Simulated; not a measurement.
MgS, pressure series

Take MgS in the rock salt structure (space group Fm-3m, No. 225; a = 5.182 Å) as the base.

Cell and atoms are relaxed at each pressure.

Levels (PAW): PBEsol (420 eV, no spin-orbit coupling); r2SCAN (500 eV, no spin-orbit coupling); HSE06 (420 eV, no SOC).

Band gaps by level, all at the geometries relaxed with PBEsol:

```tsv
case	PBEsol	r2SCAN	HSE06
base	2.73 eV	3.49 eV	3.83 eV
pressure −2 GPa	2.67 eV	3.43 eV	3.77 eV
pressure −1 GPa	2.70 eV	(withheld)	(withheld)
pressure 0.3 GPa	2.73 eV	(withheld)	(withheld)
pressure 0.7 GPa	2.74 eV	3.51 eV	3.85 eV
pressure 3 GPa	2.80 eV	3.56 eV	3.92 eV
pressure 7.5 GPa	2.88 eV	3.65 eV	4.02 eV
pressure 10 GPa	2.92 eV	3.70 eV	4.07 eV
```

What belongs in the blanks?


- pressure −1 GPa, r2SCAN: 3.46 eV
- pressure −1 GPa, HSE06: 3.80 eV
- pressure 0.3 GPa, r2SCAN: 3.50 eV
- pressure 0.3 GPa, HSE06: 3.84 eV

Single points use the geometry relaxed with PBEsol. HSE06 was sampled on its mesh, a few special points and the semilocal edge points, so its gap is an upper bound. Load acts through the strain it causes; cell and atoms are relaxed under it. Stability against distortions was not tested. No other phases were tried under pressure.
